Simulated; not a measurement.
A 65-atom cell of H interstitial in zinc-blende GaAs, charge +1, off equilibrium (a step of a relaxation). The numbers are results of PBE, PAW (plane waves to 420 eV), not measurements. 2×2×2 shifted k-points, no spin polarisation. The relaxation began from host sites, with small random moves. Other starts of this defect can end lower.

```
65
Lattice="11.491 0.000 0.000 0.000 0.000 -11.491 0.000 11.491 0.000" Properties=species:S:1:pos:R:3 pbc="T T T"
Ga     0.024    -0.039     0.039
Ga     0.009     2.817    -2.854
Ga     2.880     2.819     0.025
Ga     2.865    -0.006    -2.814
As     1.393     4.339    -1.408
As     1.472     1.452    -4.355
As     4.254     1.455    -1.421
As     4.300     4.310    -4.308
Ga    -0.009     5.743    -0.001
Ga     0.004     8.610    -2.874
Ga     2.864     8.619    -0.002
Ga     2.871     5.741    -2.880
As     1.388    10.035    -1.408
As     1.431     7.188    -4.313
As     4.301     7.185    -1.438
As     4.303    10.048    -4.309
Ga    -0.001    -0.009    -5.747
Ga    -0.001     2.879    -8.625
Ga     2.870     2.867    -5.739
Ga     2.866     0.001    -8.624
As     1.436     4.314    -7.190
As     1.402     1.478   -10.029
As     4.303     1.442    -7.181
As     4.312     4.311   -10.063
Ga     0.005     5.752    -5.743
Ga     0.001     8.614    -8.611
Ga     2.878     8.624    -5.750
Ga     2.879     5.744    -8.612
As     1.438    10.060    -7.189
As     1.444     7.178   -10.057
As     4.309     7.177    -7.175
As     4.306    10.048   -10.060
Ga     5.737     0.001     0.004
Ga     5.744     2.868    -2.880
Ga     8.618     2.865    -0.003
Ga     8.625     0.003    -2.878
As     7.188     4.311    -1.443
As     7.176     1.436    -4.303
As    10.077     1.490    -1.453
As    10.061     4.314    -4.305
Ga     5.742     5.737    -0.001
Ga     5.744     8.619    -2.882
Ga     8.617     8.625     0.006
Ga     8.626     5.750    -2.870
As     7.179    10.049    -1.431
As     7.178     7.189    -4.304
As    10.054     7.191    -1.438
As    10.052    10.059    -4.302
Ga     5.742     0.008    -5.748
Ga     5.742     2.875    -8.627
Ga     8.615     2.865    -5.745
Ga     8.623    -0.008    -8.619
As     7.189     4.312    -7.178
As     7.189     1.433   -10.050
As    10.049     1.438    -7.189
As    10.055     4.303   -10.061
Ga     5.741     5.752    -5.750
Ga     5.753     8.616    -8.613
Ga     8.611     8.623    -5.744
Ga     8.612     5.750    -8.615
As     7.180    10.049    -7.176
As     7.175     7.178   -10.052
As    10.047     7.182    -7.187
As    10.062    10.060   -10.053
H      1.450     1.484    -1.402
```

**Question.** Which atoms (counted from 1) feel the largest forces, and how much energy is released by the end of this relaxation?

**Answer.** 
| atom | Fx | Fy | Fz | size (eV/Å) |
|---|---|---|---|---|
| As39 | -0.33 | -0.78 | 0.34 | 0.91 |
| As7 | 0.71 | -0.14 | -0.10 | 0.73 |
| Ga1 | -0.05 | 0.64 | -0.33 | 0.72 |
| Ga3 | -0.54 | 0.39 | -0.17 | 0.69 |
| As5 | 0.47 | -0.37 | -0.27 | 0.66 |
| Ga2 | 0.54 | 0.30 | -0.21 | 0.65 |
Relaxation lowers the energy by 1.98 eV.
